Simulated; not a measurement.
## CdS under a change: biaxial strain −2.00 %, plane normal [001], relaxed out of plane

Base system: CdS in the zinc blende structure (space group F-43m, No. 216; a = 5.927 Å). Axes: x, y, z lie along the cube axes.

Now apply this change: biaxial strain −2.00 %, plane normal [001], relaxed out of plane (Cartesian); in-plane vectors clamped, the third vector and the atoms free.

Calculations: PBE (plane waves to 420 eV, PAW, without spin-orbit coupling). Γ-centred 10×10×10 mesh, Fermi–Dirac width 0.05 eV.

* **Volume per atom**: 25.68 Å³ (base 26.02 Å³)
* **Space group**: I-4m2 (No. 119) (base F-43m (No. 216))
* **Shortest interatomic distance**: 2.556 Å (base 2.566 Å)
* **Energy relative to the base (free energy F)**: +3.2 meV/atom
* **Pressure (mean of the normal stresses, compression positive)**: 6.7 kbar (base 0.0 kbar)
* **Band gap**: 1.02 eV (base 1.04 eV)
* **Gap character**: direct at Γ (base direct at Γ)
* **Electron mass**: 0.12 mₑ out of plane, 0.12 mₑ in plane (at Γ) (base 0.12 mₑ (at Γ))
* **Valence-band top at Γ (three highest levels, from the VBM)**: 0.00, 0.00, -0.15 eV (base 0.00, 0.00, 0.00 eV)
* **Out-of-plane strain**: +2.76 %
* **Ratio −ε⊥/ε∥**: 1.38

Final structure (turned so that z lies along the plane normal):

```
CELL_PARAMETERS angstrom
      4.10697     0.00000     0.00000
      0.00000     4.10697     0.00000
      2.05348    -2.05348     3.04501
ATOMIC_POSITIONS crystal
  Cd 0.00000 0.00000 0.00000
  S  0.75000 0.75000 0.50000
```

Masses are band curvatures over ±0.01 Å⁻¹ around the edge. Stability against distortions was not tested. k-point labels follow each cell's own Brillouin zone.

The program is a code for electronic structure.
